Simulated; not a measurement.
A working input for CsBr (Pm-3m, 2 atoms in the cell) (DFT, PBEsol, plane waves, default PAW files made with PBE):

Input:
```yaml
# CsBr
crystal:
  lattice:
    - [4.375365, 0.000000, 0.000000]
    - [0.000000, 4.375365, 0.000000]
    - [0.000000, 0.000000, 4.375365]
  atoms:
    - { symbol: Cs, position_ang: [0.000000, 0.000000, 0.000000] }
    - { symbol: Br, position_ang: [2.187683, 2.187683, 2.187683] }
kpoints:
  mp_grid: { grid: [5, 5, 5] }
hamiltonian:
  xc: pbesol
  pseudopotentials: { kind: paw }
scf:
  occupations: { method: fixed }
output:
  forces: true
  eigenvalues: true
  stress: true
```

The run converged in 6 iterations: free energy E − TS (on the zero of these files) -8325.8017 eV; top of the valence band (on the code's own zero) 2.47 eV; gap on the k-point mesh 4.13 eV; pressure -1.15 GPa. Each of these slips is then made, one at a time:

(1)
```diff
-    - { symbol: Br, position_ang: [2.187683, 2.187683, 2.187683] }
+    - { symbol: Br, position_ang: [0.499999, 0.499999, 0.499999] }
```

(2)
```diff
-    - { symbol: Cs, position_ang: [0.000000, 0.000000, 0.000000] }
+    - { symbol: Cs, pos_ang: [0.000000, 0.000000, 0.000000] }
```

Q: How does each altered input end?

A: 
(1) Fractional and Cartesian coordinates mixed up. The run converged in 14 iterations without an error; against the sound input the free energy rises by 157 eV/atom, the pressure goes from -1.15 to 493.9 GPa, the largest force goes from 0.000 to 899.1 eV/Å and no clean gap remains on the mesh (levels overlap or are partly filled), against 4.13 eV before. The full log also holds (shortened here): “WARN: iter 2: σ=0 fill of 8 bands saw a band overlap (occupied -59.3714 eV > unoccupied -59.3745 eV) — on an unconverged iterate often a transient of an (band_overlap_at_count)”.

(2) A keyword that the program does not know. The program stopped before any SCF iteration.
```
Error: YAML parse error: error: line 8 column 21: unknown field `pos_ang`, expected one of symbol, position, position_ang, spin, spin_axis, wyckoff
  --> <input>:8:21
   |
 6 |     - [0.000000, 0.000000, 4.375365]
 7 |   atoms:
 8 |     - { symbol: Cs, pos_ang: [0.000000, 0.000000, 0.000000] }
   |                     ^ unknown field `pos_ang`, exp [...]
```

The starting cell comes from a database of computed structures (which also holds hypothetical and non-ambient phases and stackings), without a prior relaxation at this level. Its lattice was rescaled by a random factor within 2.5 % of one. The program's pressure includes its estimate of the finite-basis (Pulay) stress.

Left out of this page: 4 runs of the series outside the window shown, repeating another row's setting, or not comparable.
